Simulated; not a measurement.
Effect of pressure 60 GPa on MgTe

Base system: MgTe in the wurtzite structure (space group P6_3mc, No. 186; a = 4.561 Å, c = 7.413 Å).

It is then changed as follows: a hydrostatic pressure of 60 GPa.

Method: PBEsol (PAW, scalar-relativistic without spin-orbit coupling), earlier PAW set. Γ-centred 8×8×5 mesh, Fermi–Dirac width 0.05 eV.

| quantity | base | changed | shift |
|---|---|---|---|
| volume per atom | 33.38 Å³ | 18.47 Å³ | -14.91 Å³ |
| density | 3.78 g/cm³ | 6.83 g/cm³ | +3.05 g/cm³ |
| space group | P6_3mc (No. 186) | P6_3/mmc (No. 194) | – |
| shortest interatomic distance | 2.787 Å | 2.367 Å | -0.420 Å |
| band gap | 2.39 eV | 0.14 eV | -2.25 eV |
| gap character | direct at Γ | indirect, Γ → M | – |
| smallest direct gap | 2.39 eV | 0.71 eV | -1.68 eV |
| hole mass | – | 0.22 mₑ along c, 0.27 mₑ across (at Γ) | – |
| valence-band top at Γ (three highest levels, from the VBM) | 0.00, -0.02, -0.02 eV | 0.00, -1.91, -1.91 eV | – |
| valley order (the lowest conduction-band minima on the path, energy above the VBM, named in the base's zone) | – | M (1/2, 0, 0) 0.14 eV; Γ 0.71 eV; K (1/3, 1/3, 0) 1.05 eV | – |

Final structure:

```yaml
crystal:
  lattice:
    - [4.10045, 0.00000, 0.00000]
    - [-2.05022, 3.55109, 0.00000]
    - [0.00000, 0.00000, 5.07392]
  atoms:
    - { symbol: Mg, position: [0.66667, 0.33333, 0.06260] }
    - { symbol: Mg, position: [0.33333, 0.66667, 0.56260] }
    - { symbol: Te, position: [0.66667, 0.33333, 0.56260] }
    - { symbol: Te, position: [0.33333, 0.66667, 0.06260] }
```

From pressure 60 GPa on, the axis ratios lie over 15 % from the base's, so the cell there is far from its starting form. Spin-orbit coupling, missing from the scalar runs, can matter with Te. Load acts through the strain it causes; cell and atoms are relaxed under it. Masses are band curvatures over ±0.01 Å⁻¹ around the edge. No phonon test of stability was made. Tetrahedral semiconductors of this kind turn to denser phases somewhere between about 1 and 50 GPa; those were not computed, so compressed cells here can lie past the real transition. Along this pressure series the structure jumps between pressure 9 GPa and pressure 18 GPa; cells beyond that are another form of it. The zero or small gap of MgTe under pressure 60 GPa can change with the level of theory. Labels are those of the standard path for the cell's own space group.
